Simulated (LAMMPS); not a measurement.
Symmetric tilt boundaries about [111] in Ta (bcc) at 0 K, each the lowest of many starting structures.

Level of theory: classical force field (static), pair style eam/alloy, file CuTa.eam.alloy; code LAMMPS.

| rotation (°) | energy | Σ | excess volume | plane |
|---|---|---|---|---|
| 13.2 | 1.01 J/m² | 57 | 0.03 Å | (7-81) |
| 17.9 | 1.12 J/m² | 31 | 0.02 Å | (7 4 -11) |
| 21.8 | 1.18 J/m² | 21 | 0.02 Å | (4-51) |
| 27.8 | 1.27 J/m² | 13 | 0.00 Å | (52-7) |
| 32.2 | 1.30 J/m² | 39 | 0.02 Å | (5-72) |
| 38.2 | 1.20 J/m² | 7 | 0.02 Å | (41-5) |
| 42.1 | 1.19 J/m² | 93 | 0.02 Å | (7 -11 4) |
| 46.8 | 1.14 J/m² | 19 | -0.03 Å | (71-8) |
